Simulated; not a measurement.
Functionals compared on F on the 1x1 (0001) surface of TiB2 (cut with top plane 2 B), one in a 2x2 cell, started at the site 'top B', in the program (plane waves, PAW). The structure was relaxed with PBE; the other rows are single points on it, each with its references at the same level. Cutoff 420 eV (500 eV for r2SCAN).

Model: 45-atom slab, 9.5 Å thick at the start under the adsorbate (thin: gaps and levels are the slab's own), 5x5x1 mesh, Fermi-Dirac 0.1 eV, dipole correction, 20 atoms held, the rest relaxed; held to the start's symmetry, so lower structures may exist; no spin, no spin-orbit, no U, no dispersion correction. At the end it is bonded to B. In PBE it is, or lies within 0.03 eV of, the lowest of the starts that converged. These notes are the PBE run's. Adsorption energies are against ½ F2(g). A negative adsorption energy means that the adsorbate is more stable on the surface than in its reference.

```json
[
 {"functional": "PBE", "adsorption energy (eV)": "-3.25", "work function of the top face (eV)": "6.41", "change of the work function (eV)": "0.37", "rough cost of the single point": "–"},
 {"functional": "RPBE", "adsorption energy (eV)": "-3.06", "work function of the top face (eV)": "6.30", "change of the work function (eV)": "0.36", "rough cost of the single point": "roughly 100 core-seconds"},
 {"functional": "r2SCAN", "adsorption energy (eV)": "-3.43", "work function of the top face (eV)": "6.55", "change of the work function (eV)": "0.37", "rough cost of the single point": "around 3 core-minutes (rough)"}
]
```

The program is a code for electronic structure.
